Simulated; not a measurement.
Levels about the gap of amorphous Hf18O38Ti (57 atoms in a cell of 737 Å³, 8.71 g/cm³; zone centre alone, so wide bands show as single levels with stretches between that a denser mesh fills), at the geometry that PBE relaxed, where it gives 2.5 GPa on a denser mesh. The participation number counts the atoms over which a state spreads; weights are charges in smoothed Voronoi cells. The levels come from a single point, so bond lengths are those of that geometry. Method of the levels: PBE, scalar-relativistic without spin-orbit coupling. Sampling: the zone centre alone; Fermi-Dirac width 0.02 eV; no spin polarisation. At PBE the levels at both edges of the gap are localised (band-tail or defect states), and the nearest spread-out levels lie 4.0 eV apart at the zone centre.

Preparation: random packing, a CHGNet melt and quench, and a DFT relaxation. O atoms were pushed apart under 1.9 Å during the dynamics, to hinder bonds among them. The hot cell started wider than the set density and was brought back towards it in steps. It is the lowest in DFT energy of 2 quenches. It is a model cell: composition and starting density were chosen by hand, and all elements were melted together. No dispersion term was used. Its density started from a set value of 8.71 and ended at 8.71 g/cm³. The quench (nominally 300 K/ps over its main leg) was far faster than any real one, so the model tends to hold more defects than a real film. Values belong to this one cell and scatter from quench to quench. The volume was held where the preparation left it and the shape relaxed, at a PBE pressure of 2.5 GPa. Stress components on the final sampling reach 2.6 GPa. On a 2×2×2 Γ-centred mesh force components of up to 0.12 eV/Å stay, since the relaxation ran on the zone centre alone.

```csv
"E - E(highest filled), eV",filling,participation number,largest on,weight O,weight Hf,weight Ti
-0.53,filled,17.9,"O, 2 neighbours",0.94,0.05,0.00
-0.50,filled,19.7,"O, 3 neighbours",0.95,0.05,0.01
-0.45,filled,20.7,"O, 2 neighbours",0.95,0.05,0.00
-0.40,filled,9.9,"O, 2 neighbours",0.94,0.06,0.00
-0.38,filled,17.3,"O, 4 neighbours",0.94,0.05,0.00
-0.16,filled,6.0,"O, 3 neighbours",0.94,0.05,0.00
0.00,filled,5.7,"O, 3 neighbours",0.93,0.06,0.01
3.37,empty,3.6,"Ti, 5 neighbours",0.29,0.19,0.52
3.64,empty,14.2,"Ti, 5 neighbours",0.38,0.39,0.22
3.79,empty,3.3,"Ti, 5 neighbours",0.29,0.17,0.55
4.13,empty,24.0,"Hf, 6 neighbours",0.38,0.56,0.05
4.19,empty,30.6,"Hf, 6 neighbours",0.39,0.56,0.05
4.26,empty,27.7,"Ti, 5 neighbours",0.39,0.51,0.10
4.42,empty,22.0,"Hf, 6 neighbours",0.38,0.55,0.07
```

Most localised among these is the empty level at +3.79 eV, on a Ti atom, which has 5 neighbours (O 1.80 Å, O 1.84 Å, O 1.87 Å, O 1.91 Å, O 2.12 Å).
